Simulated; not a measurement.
Model: alpha-Al2O3(0001), fully hydroxylated, (sqrt3 x sqrt3)R30 cell, 3 oxygen layers, lowest OH layer fixed; cell 8.3 x 8.3 Å at 120°; about 4 Å thick over the host's atoms, 18 atoms held. All values below come from PBE-D3(BJ) (plane waves to 420 eV, PAW). Sampling: 1x1x1 k points. The slab states were run without spin polarisation. Results hold for this slab, coverage and mesh. No zero-point or entropy terms are included. Each state was relaxed from one prepared geometry.

One H2O a cell is brought to the surface left by an earlier step (the surface fragment of AlH3 exchanges a second ligand with a neighbouring O-H group), after H2 has left. Relaxed result near the molecule:

| atom | x (Å) | y (Å) | z (Å) |
|---|---|---|---|
| O(1) | -1.813 | 2.786 | 6.280 |
| O(2) | -4.037 | 6.992 | 6.169 |
| O(3) | -3.882 | 4.253 | 6.247 |
| O(6) | -1.586 | 5.428 | 6.121 |
| O(7) | -4.032 | 1.480 | 6.358 |
| Al(9) | -2.377 | 1.418 | 5.255 |
| Al(10) | -4.739 | 5.496 | 5.332 |
| Al(13) | -2.395 | 4.146 | 4.999 |
| H(50) | -3.062 | 7.004 | 6.089 |
| H(54) | -1.815 | 5.490 | 7.071 |
| H(55) | -4.862 | 1.981 | 6.131 |
| Al(a0) | -3.287 | 2.964 | 7.238 |
| H(a3) | -3.410 | 3.029 | 8.825 |
| O(c0) | -2.666 | 6.115 | 8.569 |
| H(c1) | -3.051 | 5.353 | 9.036 |
| H(c2) | -3.395 | 6.460 | 8.004 |

What is the adsorption energy against the free H2O and the slab before, and how much of it is dispersion?

-0.55 eV (negative: bound); the D3 term gives -0.17 eV of it. Its closest contacts to the rest of the cell: O(c0)...H(54) 1.83 Å, H(c2)...O(2) 2.02 Å, H(c2)...H(50) 2.02 Å.

Here AlH3 is the monomer.
